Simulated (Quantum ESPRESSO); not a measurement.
Output of a Quantum ESPRESSO run (abridged):

```
     Message from routine setup:
     using ibrav=0 with symmetry is DISCOURAGED, use correct ibrav instead
     G-vector sticks info
     --------------------
     sticks:   dense  smooth     PW     G-vecs:    dense   smooth      PW
     Sum        1449     729    219                53271    18875    3103

     bravais-lattice index     =            0
     lattice parameter (alat)  =       7.6073  a.u.
     unit-cell volume          =     551.1371 (a.u.)^3
     number of atoms/cell      =            7
     number of atomic types    =            2
     number of electrons       =        56.00
     number of Kohn-Sham states=           34
     kinetic-energy cutoff     =      40.0000  Ry
     charge density cutoff     =     320.0000  Ry
     scf convergence threshold =      1.0E-10
     mixing beta               =       0.7000
     number of iterations used =            8  plain     mixing
     Exchange-correlation= SLA  PW   PSX  PSC
                           (   1   4  10   8   0   0   0)

     crystal axes: (cart. coord. in units of alat)
               a(1) = (   0.762494  -0.646996   0.000000 )
               a(2) = (   0.762494   0.646996   0.000000 )
               a(3) = (  -0.696707   0.000000   1.268831 )

     reciprocal axes: (cart. coord. in units 2 pi/alat)
               b(1) = (  0.655743 -0.772803  0.360064 )
               b(2) = (  0.655743  0.772803  0.360064 )
               b(3) = ( -0.000000  0.000000  0.788127 )

     ./ta_pbesol_v1.uspp.F.UPF
     Pseudo is Ultrasoft + core correction, Zval = 13.0
     Using radial grid of  921 points,  7 beta functions with:
     Q(r) pseudized with  6 coefficients,  rinner =    1.300   1.300   1.300
                                                       1.300   1.300   1.300
                                                       1.300

     ./o_pbesol_v1.2.uspp.F.UPF
     Pseudo is Ultrasoft + core correction, Zval =  6.0
     Using radial grid of  737 points,  5 beta functions with:
     Q(r) pseudized with  8 coefficients,  rinner =    0.900   0.900   0.900
                                                       0.900   0.900

     atomic species   valence    mass     pseudopotential
     Ta               13.00   180.94790     Ta( 1.00)
     O                 6.00    15.99900     O ( 1.00)

      2 Sym. Ops. (no inversion) found

   Cartesian axes

     site n.     atom                  positions (alat units)
         1        Ta     tau(   1) = (   0.0865165  -0.0462472   0.3737594  )
         2        Ta     tau(   2) = (   0.7417645  -0.0462472   0.8950711  )
         3        O      tau(   3) = (   0.1956868  -0.2702500   0.8189920  )
         4        O      tau(   4) = (   0.6325942  -0.2702500   0.4498385  )
         5        O      tau(   5) = (  -0.4052526  -0.0802533   1.2190924  )
         6        O      tau(   6) = (   1.2335336  -0.0802533   0.0497382  )
         7        O      tau(   7) = (   0.4141405   0.2875507   0.6344153  )

     number of k points=    33
                       cart. coord. in units 2pi/alat
        k(    1) = (   0.0000000   0.0000000   0.0000000), wk =   0.0200000
        k(    2) = (   0.0000000   0.0000000   0.1970318), wk =   0.0400000
        k(    3) = (   0.0000000   0.0000000  -0.3940637), wk =   0.0200000
   [... 30 lines left out ...]

     Dense  grid:    53271 G-vectors     FFT dimensions: (  45,  45,  64)

     Smooth grid:    18875 G-vectors     FFT dimensions: (  32,  32,  45)

     Initial potential from superposition of free atoms

     starting charge      55.9980, renormalised to      56.0000

     negative rho (up, down):  1.901E-01 0.000E+00

     Self-consistent Calculation

     iteration #  1     ecut=    40.00 Ry     beta= 0.70
     Davidson diagonalization with overlap
     ethr =  1.00E-02,  avg # of iterations =  2.0

     negative rho (up, down):  1.948E-01 0.000E+00

     total energy              =    -443.59409663 Ry
     estimated scf accuracy    <       3.01136796 Ry

     iteration #  2     ecut=    40.00 Ry     beta= 0.70
     Davidson diagonalization with overlap
     ethr =  5.38E-03,  avg # of iterations =  5.2

     negative rho (up, down):  1.965E-01 0.000E+00

     total energy              =    -441.87682769 Ry
     estimated scf accuracy    <      17.51307507 Ry

     iteration #  3     ecut=    40.00 Ry     beta= 0.70
     Davidson diagonalization with overlap
     ethr =  5.38E-03,  avg # of iterations =  3.0

     negative rho (up, down):  1.965E-01 0.000E+00

     total energy              =    -445.20417863 Ry
     estimated scf accuracy    <       0.34336132 Ry

   [... 10 blocks of this kind left out ...]

     iteration # 14     ecut=    40.00 Ry     beta= 0.70
     Davidson diagonalization with overlap
     ethr =  2.12E-12,  avg # of iterations =  3.0

     negative rho (up, down):  1.984E-01 0.000E+00

     total energy              =    -445.19319011 Ry
     estimated scf accuracy    <          1.5E-10 Ry

     iteration # 15     ecut=    40.00 Ry     beta= 0.70
     Davidson diagonalization with overlap
     ethr =  2.73E-13,  avg # of iterations =  1.9

     negative rho (up, down):  1.984E-01 0.000E+00

     End of self-consistent calculation

          k = 0.0000 0.0000 0.0000 (  2359 PWs)   bands (ev):

   -58.2248 -58.2026 -24.9978 -24.8459 -24.7142 -24.6913 -24.6519 -24.4958
    -9.0193  -7.0081  -6.8610  -6.6661  -6.3765   4.0220   4.1719   4.7935
     5.1745   5.6744   6.2305   6.5123   7.1244   7.1509   7.5535   7.8978
     8.3174   8.4721   8.9522   9.9044  13.3122  13.5488  14.0348  14.3355
    14.7251  15.6635

          k = 0.0000 0.0000 0.1970 (  2353 PWs)   bands (ev):

   -58.2216 -58.2058 -24.9455 -24.8534 -24.7281 -24.6957 -24.6319 -24.5465
    -8.8111  -7.1094  -6.9044  -6.8532  -6.3190   4.0323   4.3637   4.6071
     5.3330   5.6931   6.2997   6.4077   6.8502   7.0923   7.8333   8.0420
     8.2209   8.5719   8.9858   9.6516  13.3273  13.6678  14.1117  14.6723
    14.9151  15.2109

   [... 31 blocks of this kind left out ...]

     highest occupied, lowest unoccupied level (ev):     9.9044   12.4377

!    total energy              =    -445.19319011 Ry
     estimated scf accuracy    <          6.9E-11 Ry

     The total energy is the sum of the following terms:
     one-electron contribution =    -118.93481683 Ry
     hartree contribution      =      88.31564587 Ry
     xc contribution           =    -119.86986479 Ry
     ewald contribution        =    -294.70415436 Ry

     convergence has been achieved in  15 iterations

     negative rho (up, down):  1.984E-01 0.000E+00

     Forces acting on atoms (cartesian axes, Ry/au):

     atom    1 type  1   force =    -0.00400060    0.00538338    0.00234169
     atom    2 type  1   force =     0.00400060    0.00538338   -0.00234169
     atom    3 type  2   force =    -0.00196336   -0.00587813   -0.00381430
     atom    4 type  2   force =     0.00196336   -0.00587813    0.00381430
     atom    5 type  2   force =    -0.00484102    0.00376672    0.00076868
     atom    6 type  2   force =     0.00484102    0.00376672   -0.00076868
     atom    7 type  2   force =     0.00000000   -0.00654395    0.00000000

     Total force =     0.018058     Total SCF correction =     0.000015

     negative rho (up, down):  1.984E-01 0.000E+00
          total   stress  (Ry/bohr**3)                   (kbar)     P=      -73.63
  -0.00047304   0.00000000  -0.00009082          -69.59        0.00      -13.36
   0.00000000  -0.00047565   0.00000000            0.00      -69.97        0.00
  -0.00009082   0.00000000  -0.00055288          -13.36        0.00      -81.33

   JOB DONE.
```

Question: Reconstruct the input of this run.

Answer: Other spellings and defaults could give the same log, and not every line can be read from it. The input that was run (DFT, PBEsol, plane waves, GBRV 1.5 ultrasoft (PBESOL) pseudopotentials):

```fortran
&control
    calculation = 'scf',
    prefix = 'scf',
    outdir = './tmp',
    pseudo_dir = './',
    tprnfor = .true.,
    tstress = .true.,
/
&system
    ibrav = 0,
    nat = 7,
    ntyp = 2,
    ecutwfc = 40,
    ecutrho = 320,
    occupations = 'fixed',
    nbnd = 34,
/
&electrons
    conv_thr = 1.0d-10,
    mixing_beta = 0.7,
/
ATOMIC_SPECIES
Ta   180.9479  ta_pbesol_v1.uspp.F.UPF
O     15.9990  o_pbesol_v1.2.uspp.F.UPF
ATOMIC_POSITIONS alat
Ta    0.0865165202   -0.0462472385    0.3737594092
Ta    0.7417645107   -0.0462472385    0.8950711207
O     0.1956868056   -0.2702500211    0.8189920421
O     0.6325942253   -0.2702500211    0.4498384877
O    -0.4052525958   -0.0802533221    1.2190923731
O     1.2335336267   -0.0802533221    0.0497381568
O     0.4141405155    0.2875506808    0.6344152649
K_POINTS automatic
5 5 4  0 0 0
CELL_PARAMETERS angstrom
   3.0694950000    -2.6045450000     0.0000000000
   3.0694950000     2.6045450000     0.0000000000
  -2.8046620000     0.0000000000     5.1078040000
```

The starting cell comes from a database of computed structures (which also holds hypothetical and non-ambient phases and stackings), without a prior relaxation at this level. Spin-orbit coupling is off. With a pressure of about -7 GPa the cell is away from its equilibrium volume at this level.
